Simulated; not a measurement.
**YZnCuP$_{2}$ (space group P3m1, No. 156; a cell from a computed database, its experimental status unchecked)**

```
CELL_PARAMETERS angstrom
      3.91897     0.00000     0.00000
     -1.95948     3.39393     0.00000
      0.00000     0.00000     6.45269
ATOMIC_POSITIONS crystal
  Y  0.33333 0.66667 0.98571
  Zn 0.00000 0.00000 0.37421
  Cu 0.66667 0.33333 0.64092
  P  0.66667 0.33333 0.25605
  P  0.00000 0.00000 0.74311
```

Method: PBEsol, PAW, cutoff 420 eV, no SOC, earlier PAW set. Settings: 14×14×7 k-points, 0.05 eV Fermi–Dirac smearing.

| Property | Result |
|---|---|
| Volume per atom | 17.17 Å³ |
| Density | 5.41 g/cm³ |
| Band gap | zero |
| Total energy | -3029.791 eV/atom (σ→0; compares only within this code and set-up) |

Whether these cells are dynamically stable was not tested. All final runs are without spin polarisation. The zero or small gap of YZnCuP2 can change with the level of theory.
